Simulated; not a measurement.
SrO₂ (I4/mmm, No. 139; cell taken from a computed entry): properties by level of theory

| level (code) | lattice parameter a (Å) | lattice parameter c (Å) |
|---|---|---|
| LDA | 3.475 | 6.462 |
| PBE-D4 | 3.544 | ___ |
| r²SCAN | 3.538 | 6.673 |
| r²SCAN-D4 | 3.530 | ___ |
| r²SCAN+rVV10 | 3.524 | 6.626 |

Q: Fill in the missing entries.

A: 
- PBE-D4, lattice parameter c (Å): 6.725
- r²SCAN-D4, lattice parameter c (Å): 6.651

Caveats: the relaxation could not lower the start's symmetry, so the cell can be a saddle point above a distorted one (LDA, PBE-D4, r²SCAN, r²SCAN-D4, r²SCAN+rVV10). The program's density-functional and Hartree–Fock values are scalar-relativistic unless marked +SOC, with PAW data made under PBE.

Computed values are for the static lattice.
